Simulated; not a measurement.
Inside the gap of an insulator the Bloch states are evanescent, with a wavenumber k + iκ along the transport direction.

Input:

```xyz
3
Lattice="3.5583 0.0000 0.0000 -1.7791 3.0816 0.0000 1.7791 1.0272 2.9053" Properties=species:S:1:pos:R:3 pbc="T T T"
Hf     0.0000     0.0000     0.0000
O      1.7791     1.0272     0.7263
O      1.7791     3.0816     2.1790
```

The cell is taken as given; by r2SCAN it stands under a pressure of 4.4 GPa.

Transport runs along the normal of the first two printed cell vectors, the (111) plane of the conventional cell.

No gap correction and no spin-orbit coupling; mid-gap is the computed energy nearest the middle.

Give the band gap and the smallest decay constant κ at mid-gap that r2SCAN yields.

Gap 4.34 eV on a 12×12×12 mesh; κ = 0.436 1/Å, at the zone centre.
